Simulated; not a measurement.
# By hand: formation energy of TiB12 (Fm-3m) from the elements

Consider the formation energy of TiB12 (Fm-3m) from the elements. Reaction: Ti (hcp) + 12 B (R-3m) → TiB12 (Fm-3m). A negative value means that the right-hand side lies lower. The value is per atom of the solid.

TiB12 (Fm-3m), 13 atoms in the cell; this is a structure built by hand that this text hasn't matched to a measured one; spin state with PBE: run without spin. Conventional cell: a = 7.3499 Å, b = 7.3499 Å, c = 7.3499 Å, α = 90.00°, β = 90.00°, γ = 90.00°.

Method: PAW, neutral cells at 0 K with nuclei at rest, on structures from PBE. The program runs with its default PAW set. Other levels take these structures. The lattices are those relaxed with PBE, so at other levels the solids can be strained, which adds to the spread. A dispersion term (D3(BJ), or D4 for r2SCAN) was computed beside these levels and is taken off wherever the name lacks it.

Total energies of the cells in eV, at zero smearing width. They compare only within one column; the weights balance every element.

```json
[
 {"cell": "TiB12 (Fm-3m)", "atoms": "13", "weight": "+2", "r2SCAN": "-4384.32898", "PBE+D3(BJ)": "-4375.14131"},
 {"cell": "Ti (hcp)", "atoms": "2", "weight": "−1", "r2SCAN": "-5008.73695", "PBE+D3(BJ)": "-5000.53140"},
 {"cell": "B (R-3m)", "atoms": "12", "weight": "−2", "r2SCAN": "-1878.64446", "PBE+D3(BJ)": "-1873.43449"}
]
```

r2SCAN: 2 × (-4384.32898) − (-5008.73695) − 2 × (-1878.64446) = -2.632 eV; dividing by 26 atoms gives -0.10 eV/atom.

PBE+D3(BJ): 2 × (-4375.14131) − (-5000.53140) − 2 × (-1873.43449) = -2.882 eV; dividing by 26 atoms gives -0.11 eV/atom.

What follows from the r2SCAN value: A formula unit of TiB12 has 13 atoms, so it forms with -0.1012 × 13 = -1.316 eV, or -127.0 kJ/mol at 96.485 kJ/mol per eV.
